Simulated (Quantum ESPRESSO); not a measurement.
**A self-consistent single point of CsCaCl3 (I4/mcm, 10 atoms in the cell) with Quantum ESPRESSO**

Computed with PBEsol, GBRV 1.5 ultrasoft (PBESOL) pseudopotentials (plane waves; Quantum ESPRESSO).

The input file:

```fortran
&control
    calculation = 'scf'
    prefix = 'scf'
    outdir = './out'
    pseudo_dir = './'
    tprnfor = .true.
    tstress = .true.
/
&system
    ibrav = 0
    nat = 10
    ntyp = 3
    ecutwfc = 40
    ecutrho = 200
    occupations = 'smearing'
    smearing = 'gaussian'
    degauss = 0.0036749
/
&electrons
    conv_thr = 1.0d-8
    mixing_beta = 0.7
/
ATOMIC_SPECIES
Cs   132.9055  cs_pbesol_v1.uspp.F.UPF
Ca    40.0780  ca_pbesol_v1.uspp.F.UPF
Cl    35.4500  cl_pbesol_v1.4.uspp.F.UPF
ATOMIC_POSITIONS angstrom
Cs    0.0000000000    3.8132000000    2.7255025000
Cs    3.8132000000    0.0000000000    2.7255025000
Ca    0.0000000000    0.0000000000    0.0000000000
Ca    0.0000000000    0.0000000000    5.4510050000
Cl    1.7086949200    5.5218949200    0.0000000000
Cl    2.1045050800   -1.7086949200    5.4510050000
Cl    2.1045050800    1.7086949200    0.0000000000
Cl    1.7086949200    2.1045050800    5.4510050000
Cl    0.0000000000    0.0000000000    2.7255025000
Cl    0.0000000000    0.0000000000    8.1765075000
K_POINTS automatic
3 3 3  0 0 0
CELL_PARAMETERS angstrom
  -3.8132000000     3.8132000000     5.4510050000
   3.8132000000    -3.8132000000     5.4510050000
   3.8132000000     3.8132000000    -5.4510050000
```

Log, with long lists cut:

```
     Message from routine setup:
     using ibrav=0 with symmetry is DISCOURAGED, use correct ibrav instead
     G-vector sticks info
     --------------------
     sticks:   dense  smooth     PW     G-vecs:    dense   smooth      PW
     Sum        3339    2673    749               102311    73129   10777

     bravais-lattice index     =            0
     lattice parameter (alat)  =      14.4900  a.u.
     unit-cell volume          =    2139.5002 (a.u.)^3
     number of atoms/cell      =           10
     number of atomic types    =            3
     number of electrons       =        80.00
     number of Kohn-Sham states=           48
     kinetic-energy cutoff     =      40.0000  Ry
     charge density cutoff     =     200.0000  Ry
     scf convergence threshold =      1.0E-08
     mixing beta               =       0.7000
     number of iterations used =            8  plain     mixing
     Exchange-correlation= SLA  PW   PSX  PSC
                           (   1   4  10   8   0   0   0)

     crystal axes: (cart. coord. in units of alat)
               a(1) = (  -0.497303   0.497303   0.710900 )
               a(2) = (   0.497303  -0.497303   0.710900 )
               a(3) = (   0.497303   0.497303  -0.710900 )

     reciprocal axes: (cart. coord. in units 2 pi/alat)
               b(1) = (  0.000000  1.005422  0.703334 )
               b(2) = (  1.005422  0.000000  0.703334 )
               b(3) = (  1.005422  1.005422  0.000000 )

     ./cs_pbesol_v1.uspp.F.UPF
     Pseudo is Ultrasoft + core correction, Zval =  9.0
     Using radial grid of  905 points,  6 beta functions with:
     Q(r) pseudized with  6 coefficients,  rinner =    1.500   1.500   1.500
                                                       1.500   1.500

     ./ca_pbesol_v1.uspp.F.UPF
     Pseudo is Ultrasoft + core correction, Zval = 10.0
     Using radial grid of  845 points,  6 beta functions with:
   [... lines left out ...]
         7        Cl     tau(   7) = (   0.2744618   0.2228417   0.0000000  )
         8        Cl     tau(   8) = (   0.2228417   0.2744618   0.7108999  )
         9        Cl     tau(   9) = (   0.0000000   0.0000000   0.3554499  )
        10        Cl     tau(  10) = (   0.0000000   0.0000000   1.0663498  )

     number of k points=     6  Gaussian smearing, width (Ry)=  0.0037
                       cart. coord. in units 2pi/alat
        k(    1) = (   0.0000000   0.0000000   0.0000000), wk =   0.0740741
        k(    2) = (   0.3351408   0.3351408   0.0000000), wk =   0.2962963
        k(    3) = (   0.3351408   0.0000000   0.2344446), wk =   0.5925926
        k(    4) = (   0.6702816   0.3351408   0.2344446), wk =   0.5925926
        k(    5) = (  -0.0000000  -0.0000000   0.4688893), wk =   0.1481481
        k(    6) = (  -0.0000000   0.6702816  -0.0000000), wk =   0.2962963

     Dense  grid:   102311 G-vectors     FFT dimensions: (  72,  72,  72)

     Smooth grid:    73129 G-vectors     FFT dimensions: (  60,  60,  60)

     Initial potential from superposition of free atoms

     starting charge      79.9141, renormalised to      80.0000

     negative rho (up, down):  8.874E-02 0.000E+00
     Self-consistent Calculation

     iteration #  1     ecut=    40.00 Ry     beta= 0.70
     Davidson diagonalization with overlap
     ethr =  1.00E-02,  avg # of iterations =  2.5

     Threshold (ethr) on eigenvalues was too large:
     Diagonalizing with lowered threshold

     Davidson diagonalization with overlap
     ethr =  3.00E-04,  avg # of iterations =  2.7

     negative rho (up, down):  9.127E-02 0.000E+00

     total energy              =    -476.31365676 Ry
     estimated scf accuracy    <       0.21788793 Ry

     iteration #  2     ecut=    40.00 Ry     beta= 0.70
     Davidson diagonalization with overlap
     ethr =  2.72E-04,  avg # of iterations =  3.2

     negative rho (up, down):  8.838E-02 0.000E+00

     total energy              =    -476.37465517 Ry
     estimated scf accuracy    <       0.05303857 Ry

     iteration #  3     ecut=    40.00 Ry     beta= 0.70
     Davidson diagonalization with overlap
     ethr =  6.63E-05,  avg # of iterations =  7.2

     negative rho (up, down):  8.737E-02 0.000E+00

     total energy              =    -476.38523980 Ry
     estimated scf accuracy    <       0.00112170 Ry

   [... 4 blocks of this kind left out ...]

     iteration #  8     ecut=    40.00 Ry     beta= 0.70
     Davidson diagonalization with overlap
     ethr =  6.70E-11,  avg # of iterations =  6.3

     negative rho (up, down):  8.729E-02 0.000E+00

     total energy              =    -476.38555664 Ry
     estimated scf accuracy    <       0.00000002 Ry

     iteration #  9     ecut=    40.00 Ry     beta= 0.70
     Davidson diagonalization with overlap
     ethr =  2.75E-11,  avg # of iterations =  2.0

     negative rho (up, down):  8.729E-02 0.000E+00
     End of self-consistent calculation

          k = 0.0000 0.0000 0.0000 (  9209 PWs)   bands (ev):

   -36.0355 -36.0350 -17.1961 -17.1961 -17.1921 -17.1626 -17.1626 -17.1616
   -16.9314 -16.9202 -10.7927 -10.4717 -10.4573 -10.4219 -10.4219 -10.4131
    -3.8642  -3.8642  -3.8412  -3.7627  -3.7497  -3.7497  -0.6099   0.4888
     0.4943   0.4943   0.6246   0.6510   0.6904   0.7168   0.7168   1.4507
     1.4799   1.4799   1.7762   1.7791   1.7791   1.9155   1.9620   1.9620
     7.2571   7.4446   7.4446   7.5002   8.3214   8.4673   8.7439   8.8191

          k = 0.3351 0.3351 0.0000 (  9150 PWs)   bands (ev):

   -36.0354 -36.0351 -17.1966 -17.1924 -17.1899 -17.1705 -17.1623 -17.1613
   -16.9263 -16.9224 -10.7193 -10.5421 -10.4571 -10.4428 -10.4294 -10.4203
    -3.8040  -3.7863  -3.7420  -3.7380  -3.7271  -3.7257  -0.3199   0.2435
     0.4443   0.5380   0.5494   0.6360   0.7856   0.9360   0.9393   1.1532
     1.3029   1.3255   1.3295   1.5782   1.6031   1.6398   1.6403   1.9619
     7.6013   8.2316   8.2373   8.3088   8.5708   8.6519   8.9246   9.0047

   [... 4 blocks of this kind left out ...]

     the Fermi energy is     3.9821 ev

!    total energy              =    -476.38555664 Ry
     estimated scf accuracy    <          4.4E-11 Ry
     smearing contrib. (-TS)   =      -0.00000000 Ry
     internal energy E=F+TS    =    -476.38555664 Ry

     The total energy is F=E-TS. E is the sum of the following terms:
     one-electron contribution =    -135.18469546 Ry
     hartree contribution      =      94.07127198 Ry
     xc contribution           =    -140.08239770 Ry
     ewald contribution        =    -295.18973546 Ry

     convergence has been achieved in   9 iterations

     negative rho (up, down):  8.729E-02 0.000E+00

     Forces acting on atoms (cartesian axes, Ry/au):

     atom    1 type  1   force =    -0.00000000   -0.00000000   -0.00000000
     atom    2 type  1   force =     0.00000000    0.00000000    0.00000000
     atom    3 type  2   force =     0.00000000    0.00000000   -0.00000000
     atom    4 type  2   force =    -0.00000000   -0.00000000    0.00000000
     atom    5 type  3   force =     0.00000090    0.00000090   -0.00000000
     atom    6 type  3   force =    -0.00000090   -0.00000090   -0.00000000
     atom    7 type  3   force =    -0.00000090    0.00000090    0.00000000
     atom    8 type  3   force =     0.00000090   -0.00000090    0.00000000
     atom    9 type  3   force =     0.00000000    0.00000000    0.00000000
     atom   10 type  3   force =    -0.00000000   -0.00000000    0.00000000

     Total force =     0.000003     Total SCF correction =     0.000006
     SCF correction compared to forces is large: reduce conv_thr to get better values

     negative rho (up, down):  8.729E-02 0.000E+00
          total   stress  (Ry/bohr**3)                   (kbar)     P=       -9.39
  -0.00006010   0.00000000  -0.00000000           -8.84        0.00       -0.00
  -0.00000000  -0.00006010  -0.00000000           -0.00       -8.84       -0.00
  -0.00000000  -0.00000000  -0.00007139           -0.00       -0.00      -10.50

   JOB DONE.
```

The run converged in 9 iterations.

The starting cell comes from a database of computed structures (which also holds hypothetical and non-ambient phases and stackings), without a prior relaxation at this level.

Cost on one core of a shared machine: roughly 50 s.
